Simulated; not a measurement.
A geometry from early in the relaxation of O on the 1x1 (111) surface of fcc Rh, one in a 2x1 cell, started at the site 'bridge Rh-Rh (span 2.7 Å)'.

```
CELL_PARAMETERS angstrom
      5.41644     0.00000     0.00000
     -1.35411     2.34539     0.00000
      0.00000     0.00000    26.00000
ATOMIC_POSITIONS crystal
  Rh 0.16667 0.66667 0.37435
  Rh 0.66667 0.66667 0.37435
  Rh 0.33333 0.33334 0.45810
  Rh 0.83333 0.33334 0.45810
  Rh 0.00064 0.00064 0.54310
  Rh 0.50056 0.00056 0.54285
  Rh 0.17927 0.67927 0.62851
  Rh 0.68146 0.68146 0.62682
  O  0.19067 0.19067 0.68339
```

Model: 9-atom slab, 6.5 Å thick at the start under the adsorbate (thin: gaps and levels are the slab's own), 6x12x1 mesh, Fermi-Dirac 0.1 eV, dipole correction, one frame; start symmetry kept, larger cells not searched; no spin, no spin-orbit, no U, no dispersion correction.

Task: Which of the free atoms feel forces over three tenths of the largest in PBE run with an electronic-structure code, and what are they? Held atoms (counted from 1): 1, 2, 3, 4.

Result: 

```json
[
 {"atom": "Rh7", "Fx (eV/Å)": "-0.07", "Fy": "-0.04", "Fz": "1.29"},
 {"atom": "O9", "Fx (eV/Å)": "0.20", "Fy": "0.11", "Fz": "-0.89"}
]
```
